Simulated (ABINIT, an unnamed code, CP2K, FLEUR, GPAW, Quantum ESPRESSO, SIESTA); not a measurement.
## TiFeH2 (Pmc2_1, 8 atoms in the cell) computed with different codes at matched settings

Self-consistent single point, at a second geometry (lattice scaled by 0.98). First geometry:

```
CELL_PARAMETERS angstrom
      2.80811     0.00000     0.00000
      0.00000     4.73793     0.00000
      0.00000     0.00000     4.55451
ATOMIC_POSITIONS crystal
  Ti 0.50000 0.29982 0.28994
  Ti 0.50000 0.70018 0.78994
  Fe 0.00000 0.18703 0.78968
  Fe 0.00000 0.81297 0.28968
  H  0.50000 0.93246 0.44952
  H  0.50000 0.06754 0.94952
  H  0.00000 0.47856 0.55285
  H  0.00000 0.52144 0.05285
```

Shared settings, as the unnamed code writes them: kpoints.mp_grid.grid = 8 5 5; scf.occupations.method = gaussian; scf.occupations.width = 0.1 eV. Potentials and cutoffs stand in the table.

| code | model | ΔF from the first geometry (meV/atom) | pressure (GPa) | largest force (eV/Å) | cutoff |
|---|---|---|---|---|---|
| Quantum ESPRESSO | LDA (PZ), GBRV 1.5 ultrasoft (LDA) pseudopotentials | -17.4 | -0.26 | 0.114 | 50 Ry |
| CP2K | LDA (Pade form), GPW, DZVP-MOLOPT-SR-GTH basis, GTH-PADE potentials (GTH_POTENTIALS) | -18.1 | -0.34 | 0.108 | grid 600 Ry |
| unnamed code | LDA (PW92), PAW files made with PBE | -17.9 | -0.49 | 0.109 | 420 eV |
| SIESTA | LDA PW92, numerical atomic orbitals DZP, PseudoDojo LDA standard norm-conserving potentials (rewritten from UPF to PSML) | -23.8 | -2.29 | 0.121 | grid 300 Ry |
| GPAW | LDA (Perdew-Wang 92), GPAW PAW datasets LDA (gpaw-data 1.0.1) | -15.0 | 0.51 | 0.123 | 850 eV |
| ABINIT | LDA (PW92), norm-conserving pseudopotentials (PseudoDojo nc-sr-04 LDA standard) | -18.2 | -0.53 | 0.110 | 45 Ha |
| FLEUR | LDA (Perdew-Zunger), all-electron FLAPW (FLEUR), scalar-relativistic valence | – | – | 0.114 | Kmax 4.7 1/bohr |

Size of the force on each atom (eV/Å): Sizes of forces hide their directions.

```json
[
 {"code": "Quantum ESPRESSO", "Ti1": "0.064", "Ti2": "0.064", "Fe3": "0.062", "Fe4": "0.062", "H5": "0.066", "H6": "0.066", "H7": "0.114", "H8": "0.114"},
 {"code": "CP2K", "Ti1": "0.060", "Ti2": "0.060", "Fe3": "0.053", "Fe4": "0.053", "H5": "0.065", "H6": "0.065", "H7": "0.108", "H8": "0.108"},
 {"code": "unnamed code", "Ti1": "0.061", "Ti2": "0.061", "Fe3": "0.060", "Fe4": "0.060", "H5": "0.068", "H6": "0.068", "H7": "0.109", "H8": "0.109"},
 {"code": "SIESTA", "Ti1": "0.074", "Ti2": "0.074", "Fe3": "0.068", "Fe4": "0.068", "H5": "0.059", "H6": "0.059", "H7": "0.121", "H8": "0.121"},
 {"code": "GPAW", "Ti1": "0.063", "Ti2": "0.063", "Fe3": "0.079", "Fe4": "0.079", "H5": "0.066", "H6": "0.066", "H7": "0.123", "H8": "0.123"},
 {"code": "ABINIT", "Ti1": "0.062", "Ti2": "0.062", "Fe3": "0.061", "Fe4": "0.061", "H5": "0.069", "H6": "0.069", "H7": "0.110", "H8": "0.110"},
 {"code": "FLEUR", "Ti1": "0.062", "Ti2": "0.062", "Fe3": "0.063", "Fe4": "0.063", "H5": "0.066", "H6": "0.066", "H7": "0.114", "H8": "0.114"}
]
```

A dash marks a value that a program does not give, or that is left out as unsure.

On the unnamed code's run: spin polarisation is off.

The spread over the programs that give each value: ΔF from the first geometry within 8.8 meV/atom; pressure within 2.80 GPa; largest force within 0.015 eV/Å.

CP2K and SIESTA use small atom-centred bases, whose incompleteness enters pressures, forces and empty levels differently from a plane-wave cutoff. FLEUR treats all electrons, but the usual bases taken here (sphere radii, linearisation, local orbitals, empty states) were not tested for convergence, so the values are no reference for the others. The unnamed code's pressure is given at a fixed set of plane waves, as the other plane-wave codes print theirs; with its correction for the finite basis it is -0.32 GPa. The same LDA comes in different parametrisations, which differ slightly. In the pressure, SIESTA (by 1.91) lies more than 1 GPa from the median of the plane-wave programs.

The starting cell comes from a database of computed structures (which also holds hypothetical and non-ambient phases and stackings), without a prior relaxation at this level. Its lattice was rescaled by a random factor within 2.5 % of one. For this run, on top of that: lattice scaled by 0.98.

Keys are those of the unnamed code.
